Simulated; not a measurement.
A structure of bcc W (1 1 0) on silicon (0 0 1) (film strained to the substrate, faces as cut) off equilibrium:

```xyz
60
Lattice="5.4700 0.0000 0.0004 2.7350 8.2050 -0.1245 1.5997 0.7365 24.9304" Properties=species:S:1:pos:R:3 pbc="T T T"
Si     8.1335     7.8726     1.9591
Si     2.6906     2.4579     1.7863
Si     5.5888     5.2938     2.0101
Si     1.7155     0.5582     0.9408
Si     4.3036     3.8110     0.8421
Si     7.0673     6.3393     0.5357
Si     5.4715     8.0038     4.6655
Si     5.4701     2.5119     4.7166
Si     2.7527     5.2332     4.7086
Si     4.0620     1.1527     3.3490
Si     6.8774     3.8327     3.3350
Si     4.1118     6.6006     3.3454
Si     8.2101     8.0309     7.3839
Si     2.7417     2.5599     7.4691
Si     5.4790     5.2944     7.4263
Si     1.3655     1.1774     6.1233
Si     4.1203     3.8984     6.0854
Si     6.8473     6.6410     6.0397
Si     5.4714     8.0716    10.1143
Si     5.4756     2.6031    10.1968
Si     2.7296     5.3397    10.1556
Si     4.1076     1.2112     8.8537
Si     6.8424     3.9491     8.8109
Si     4.1050     6.6838     8.7683
Si     8.2201     8.1076    12.8575
Si     2.7556     2.6342    12.9429
Si     5.4422     5.3855    12.9035
Si     1.3762     1.2533    11.5841
Si     4.0996     3.9922    11.5363
Si     6.8260     6.7274    11.5073
Si     5.3981     8.2489    15.4401
Si     5.0711     3.1529    15.4319
Si     2.4118     5.5941    15.6896
Si     4.1799     1.3095    14.3748
Si     6.8537     4.0522    14.2738
Si     4.0109     6.7344    14.3407
W      3.9683     4.3071    17.3916
W      6.6553     4.0042    17.2231
W      6.1562     6.8376    17.3790
W      9.0017     7.2293    17.1769
W      4.8502     1.3761    17.2105
W      2.2472     1.5495    17.5109
W      5.8616     2.8544    19.4994
W      3.1785     2.9175    19.5557
W      7.7818     5.6418    19.4586
W      5.0354     5.6096    19.4767
W      4.1286     8.3491    19.5191
W      6.8829     8.3573    19.4269
W      2.3261     1.5897    21.7882
W      5.0392     1.5469    21.7589
W      4.0629     4.3007    21.7579
W      6.7932     4.2676    21.6693
W      5.9267     7.0280    21.6920
W      8.6599     7.0069    21.7199
W      7.0130     8.3267    23.7572
W      4.3395     8.7010    23.9618
W      5.8522     2.9191    23.8910
W      3.2437     3.0237    24.0216
W      7.4897     5.4638    23.9503
W      4.8415     5.7953    23.8169
```

The numbers are results of PBE (plane waves to 420 eV, PAW), not measurements. Scalar-relativistic, without spin–orbit coupling; the runs are not spin-polarised. Its k-point mesh 5×3×1, Fermi–Dirac width 0.05 eV.

Task: What forces act on the atoms (eV/Å, in the order given), and what is the pressure?

Result: 
```tsv
atom	Fx	Fy	Fz
Si1	-0.154	0.164	0.276
Si2	0.136	0.414	0.752
Si3	0.228	-0.113	0.423
Si4	0.129	-0.907	-0.162
Si5	-0.019	0.410	-0.008
Si6	0.015	-0.100	-0.008
Si7	0.088	0.065	-0.130
Si8	0.021	-0.003	-0.143
Si9	0.027	-0.221	-0.086
Si10	-0.233	-0.085	-0.141
Si11	0.167	0.041	-0.060
Si12	-0.006	-0.015	-0.211
Si13	0.012	0.013	-0.004
Si14	0.003	0.019	-0.017
Si15	-0.010	-0.027	-0.006
Si16	-0.052	-0.037	0.006
Si17	0.019	0.032	0.027
Si18	-0.025	0.002	-0.077
Si19	0.021	0.010	-0.034
Si20	0.015	0.021	0.045
Si21	-0.012	-0.007	0.054
Si22	-0.028	-0.045	0.017
Si23	0.019	0.003	0.011
Si24	-0.011	0.012	0.029
Si25	0.033	-0.014	-0.034
Si26	0.097	0.012	0.190
Si27	-0.160	0.092	0.305
Si28	-0.028	-0.050	0.134
Si29	-0.013	-0.001	0.136
Si30	-0.024	0.152	0.149
Si31	0.031	-0.113	0.291
Si32	-0.349	0.701	-0.017
Si33	-0.099	-0.009	-0.056
Si34	-0.103	-0.360	-0.757
Si35	0.197	-0.054	-0.401
Si36	-0.076	0.024	-0.627
W37	-0.132	-0.715	-0.677
W38	0.633	0.737	0.656
W39	0.335	-0.053	-0.791
W40	-0.712	-0.794	0.256
W41	0.413	0.508	1.099
W42	-0.254	-0.398	-0.553
W43	0.194	0.236	0.155
W44	-0.165	-0.061	-0.056
W45	-0.032	-0.042	0.639
W46	-0.231	0.124	0.337
W47	0.331	0.135	-0.467
W48	0.092	0.025	0.506
W49	-0.122	-0.180	0.084
W50	0.100	0.010	-0.048
W51	-0.172	-0.046	-0.670
W52	-0.051	0.171	0.544
W53	-0.001	-0.079	-0.181
W54	-0.094	0.023	-0.727
W55	0.219	0.635	1.042
W56	-0.719	-0.901	-0.443
W57	0.114	0.030	-0.130
W58	-0.222	-0.023	-0.684
W59	1.058	0.894	-0.314
W60	-0.440	-0.267	0.556
```

Pressure: -1.08 GPa.
